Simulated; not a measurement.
# A computed series for MgTe: response to strain

Start from MgTe in the wurtzite structure (space group P6_3mc, No. 186; a = 4.5614 Å, c = 7.4119 Å). Axes: x lies along a and z along c of the hexagonal cell.

Strains are applied to the cell and any free atomic positions relax.

Level of theory: PBEsol (PAW, no spin-orbit coupling).

Notes on the quantities. energy relative to the base: free energy F.

| variant | band gap | electron mass | energy relative to the base |
|---|---|---|---|
| base | 2.39 eV | 0.15 mₑ along c, 0.17 mₑ across (at Γ) | 0 meV/atom |
| tensor shear ε_xz = +1.33 % | 2.34 eV | 0.15 mₑ along z, 0.17 mₑ across (at Γ) | +0.7 meV/atom |
| tensor shear ε_xz = +0.33 % | 2.38 eV | 0.15 mₑ along z, 0.17 mₑ across (at Γ) | 0.0 meV/atom |
| tensor shear ε_xz = +2.00 % | 2.30 eV | 0.15 mₑ along z, 0.17 mₑ across (at Γ) | +1.6 meV/atom |
| tensor shear ε_xz = +1.00 % | 2.35 eV | 0.15 mₑ along z, 0.17 mₑ across (at Γ) | +0.4 meV/atom |
| tensor shear ε_xz = +0.67 % | 2.37 eV | 0.15 mₑ along z, 0.17 mₑ across (at Γ) | +0.2 meV/atom |
| tensor shear ε_xz = +1.67 % | ___ | 0.15 mₑ along z, 0.17 mₑ across (at Γ) | ___ |

**Question.** Some entries are withheld; estimate them.

**Answer.** 
- tensor shear ε_xz = +1.67 %, band gap: 2.32 eV
- tensor shear ε_xz = +1.67 %, energy relative to the base: +1.1 meV/atom

Spin-orbit coupling, missing from the scalar runs, can matter with Te. Masses are band curvatures over ±0.01 Å⁻¹ around the edge. Whether these cells are dynamically stable was not tested.
